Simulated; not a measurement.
Partial pair distribution functions of a relaxed model of amorphous Si$_{22}$O$_{22}$C$_{11}$N$_{11}$H$_{8}$, broadened by 0.06 Å; density 2.20 g/cm³. Method: PBE, scalar-relativistic without spin-orbit coupling (plane waves to 420 eV, PAW). In the spin-polarised cell the level spacing at the Fermi energy can part levels of unlike spin.

Preparation: random packing, a CHGNet melt and quench, and a DFT relaxation. O and N atoms were pushed apart under 1.9 Å during the dynamics, to hinder bonds among them. The hot cell started wider than the set density and was brought back towards it in steps. It is the lowest in DFT energy of 2 quenches. It is a model cell: composition and starting density were chosen by hand, and all elements were melted together. No dispersion term was used. Its density started from a set value of 2.20 and ended at 2.20 g/cm³. Cooling (nominally 590 K/ps over its main leg) ran many orders faster than in experiment, which tends to leave more defects and strain. A cell of this size samples the disorder only roughly. The volume was held where the preparation left it, at a PBE pressure of 1.4 GPa. Stress components on the final sampling reach 4.1 GPa.

```tsv
r (Å)	g Si-O	g Si-N	g Si-Si	g O-O
1.40	0.01	0.00	0.00	0.00
1.50	0.97	0.04	0.00	0.00
1.60	9.63	1.54	0.00	0.00
1.70	10.12	10.41	0.00	0.00
1.80	2.29	10.88	0.00	0.00
1.90	0.21	1.85	0.00	0.00
2.00	0.00	0.52	0.00	0.00
2.10	0.00	0.07	0.00	0.00
2.20	0.00	0.00	0.11	0.01
2.30	0.00	0.00	0.71	0.19
2.40	0.00	0.01	0.83	0.72
2.50	0.01	0.22	0.93	1.62
2.60	0.13	0.64	0.12	2.49
2.70	0.25	0.74	0.03	4.14
2.80	0.29	0.71	0.67	3.39
2.90	0.18	0.28	2.46	1.09
3.00	0.31	0.37	2.75	0.88
3.10	1.01	0.26	2.26	0.75
3.20	1.21	0.14	2.40	0.57
3.30	1.28	0.47	1.67	0.41
3.40	0.88	0.75	1.05	0.59
3.50	0.84	0.87	0.89	0.77
3.60	0.78	0.77	0.63	1.04
3.70	1.08	1.56	0.28	0.90
3.80	1.57	1.53	0.20	1.05
3.90	1.27	1.44	0.31	1.13
4.00	0.89	1.08	0.60	0.85
4.10	1.33	0.95	0.44	0.67
4.20	1.65	1.21	0.52	0.62
4.30	1.51	1.08	1.00	0.64
4.40	1.30	1.23	1.07	0.52
4.50	1.03	1.30	1.04	1.19
4.60	0.90	1.34	1.02	1.21
4.70	0.89	1.43	0.91	1.03
4.80	0.88	0.96	1.31	1.10
4.90	0.67	0.53	1.04	1.54
```

Within 1.98 Å each Si has 1.86 O neighbours on average.
